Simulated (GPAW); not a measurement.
Worked example: self-consistent single point of KF (Fm-3m, 2 atoms in the cell) in GPAW.

Computed with PBEsol, GPAW PAW datasets PBEsol (made by gpaw-setup) (plane waves; GPAW).

```
KF
1.0
    0.00000     2.62442     2.62442
    2.62442     0.00000     2.62442
    2.62442     2.62442     0.00000
K F
1 1
Cartesian
  0.00000   0.00000   0.00000
  2.62442   2.62442   2.62442
```

Reference input (self-consistent single point, DFT PBE, plane waves, GPAW PAW datasets PBE (gpaw-data 1.0.1)): mode = pw; ecut = 900 eV; xc = PBE; kpts = 6 6 6; mesh shift (steps) = 0 0 0; occupations.name = fixed-uniform; nbands = -6; convergence.bands = -4; symmetry.symmorphic = false; symmetry.tolerance = 0.0005; maxiter = 150. This run's input differs from it in these lines:

```diff
@@ -13,3 +13,3 @@
 calc = GPAW(mode={'name': 'pw', 'ecut': 900},
-            xc='PBE',
+            xc='PBEsol',
             kpts={'size': (6, 6, 6), 'gamma': True},
```

Its files differ too (potentials: GPAW PAW datasets PBEsol (made by gpaw-setup)).

The program printed (abridged):

```
     iter     time        total  log10-change:
                         energy   eigst   dens
iter:   1 --:--:--    -9.348022   +2.05
iter:   2 --:--:--    -9.187984   +0.97  -1.28
iter:   3 --:--:--    -8.727547   +0.16  -1.32
iter:   4 --:--:--    -8.732503   -0.95  -1.47
iter:   5 --:--:--    -8.732603c  -1.03  -1.48
iter:   6 --:--:--    -8.699979   -1.59  -1.95
iter:   7 --:--:--    -8.737165   -1.63  -2.22
iter:   8 --:--:--    -8.702835   -1.92  -2.03
iter:   9 --:--:--    -8.700849   -2.18  -2.48
iter:  10 --:--:--    -8.700547c  -3.18  -2.77
iter:  11 --:--:--    -8.700285c  -3.93  -3.06
iter:  12 --:--:--    -8.700285c  -4.74  -3.75
iter:  13 --:--:--    -8.700285c  -6.01  -4.07c
iter:  14 --:--:--    -8.700294c  -4.87  -4.13c
iter:  15 --:--:--    -8.700291c  -4.69  -3.75
iter:  16 --:--:--    -8.700287c  -6.64  -3.91
iter:  17 --:--:--    -8.700285c  -5.52  -4.07c
iter:  18 --:--:--    -8.700285c  -7.68c -4.72c
Converged after 18 iterations.

Dipole moment: (-0.000000, -0.000000, -0.000000) |e|*Ang

Energy contributions relative to reference atoms: (reference = -19066.438704)

Kinetic:         +5.928681
Potential:       -4.329215
External:        +0.000000
XC:              -9.616470
Entropy (-ST):   +0.000000
Local:           -0.683282
SIC:             +0.000000
--------------------------
Free energy:     -8.700285
Extrapolated:    -8.700285

Showing only first 2 kpts
 Kpt  Band  Eigenvalues  Occupancy
  0     6     -0.17269    2.00000
  0     7     -0.17269    2.00000
  0     8      6.14611    0.00000
  0     9     10.57621    0.00000

  1     6     -0.20075    2.00000
  1     7     -0.20075    2.00000
  1     8      7.10517    0.00000
  1     9      9.65487    0.00000

Fermi level: 2.98671

Gap: 6.319 eV
Transition (v -> c):
  (s=0, k=0, n=7, [0.00, 0.00, 0.00]) -> (s=0, k=0, n=8, [0.00, 0.00, 0.00])
No difference between direct/indirect transitions
Energy (eV): -8.700285

Forces in eV/Ang:
  0 K     0.00000   -0.00000   -0.00000
  1 F     0.00000   -0.00000   -0.00000

Stress tensor:
    -0.002045     0.000000     0.000000
     0.000000    -0.002045    -0.000000
     0.000000    -0.000000    -0.002045
Stress (GPa, Voigt): [-0.3276 -0.3276 -0.3276 -0.      0.      0.    ]
```

The run converged in 18 iterations. GPAW prints stress with tension positive. Against the reference run the gap on the mesh goes from 6.472 to 6.319 eV.

At such cutoffs GPAW's stress carries a finite-basis (Pulay) error, which enters relaxed cells too; its log prints stress with tension positive.

The starting cell comes from a database of computed structures (which also holds hypothetical and non-ambient phases and stackings), without a prior relaxation at this level. Its lattice was rescaled by a random factor within 2.5 % of one.
